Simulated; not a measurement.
Response to strain and stress in SiC

Base system: SiC in the wurtzite structure (space group P6_3mc, No. 186; a = 3.0759 Å, c = 5.0477 Å). Axes: x lies along a and z along c of the hexagonal cell.

Atoms relax in every strained cell; under biaxial strain the out-of-plane vector relaxes, under stress the whole cell.

The values are results of Kohn–Sham DFT with the PBEsol functional, run with PAW and 420 eV plane waves, scalar-relativistic without spin-orbit coupling, not measurements.

Problem. Which space group does the crystal have under each of these?
A. strain tensor (xx, yy, zz, yz, xz, xy) = (+0.26, −1.81, +0.34, +0.62, +0.29, −0.74) %
B. 2 GPa uniaxial compression along x
C. isotropic strain −0.79 %

Solution. Computed: isotropic strain −0.79 %: P6_3mc (No. 186); 2 GPa uniaxial compression along x: Cmc2_1 (No. 36); strain tensor (xx, yy, zz, yz, xz, xy) = (+0.26, −1.81, +0.34, +0.62, +0.29, −0.74) %: P1 (No. 1)

Relaxations keep the symmetry that start and load share; stability was not tested.
